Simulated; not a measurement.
A structure of Al 10H (hccccccchc) (a stacking that need not occur in nature) off equilibrium:

```xyz
10
Lattice="2.8581 0.0000 0.0000 -1.4290 2.4752 0.0000 0.0000 0.0000 23.3363" Properties=species:S:1:pos:R:3 pbc="T T T"
Al     0.0000     0.0000     0.0000
Al     0.0000     3.3003     2.3336
Al     0.0000     1.6501     4.6673
Al     0.0000     0.0000     7.0009
Al     0.0000     3.3003     9.3345
Al     0.0000     1.6501    11.6681
Al     0.0000     0.0000    14.0018
Al     0.0000     3.3002    16.3354
Al     0.0000     1.6501    18.6690
Al     0.0000     3.3002    21.0026
```

The numbers are results of PBE (plane waves to 420 eV, PAW), not measurements. No spin–orbit coupling. Its k-point mesh 21×21×2, Fermi–Dirac width 0.05 eV.

Problem. What forces act on the atoms (eV/Å, in the order given), and what is the pressure?

Solution. 
```
atom     Fx     Fy      Fz
----  -----  -----  ------
Al1   0.000  0.000  -0.006
Al2   0.000  0.000   0.069
Al3   0.000  0.000  -0.024
Al4   0.000  0.000   0.007
Al5   0.000  0.000   0.000
Al6   0.000  0.000  -0.007
Al7   0.000  0.000   0.024
Al8   0.000  0.000  -0.069
Al9   0.000  0.000   0.006
Al10  0.000  0.000   0.000
```

Pressure: 0.05 GPa.
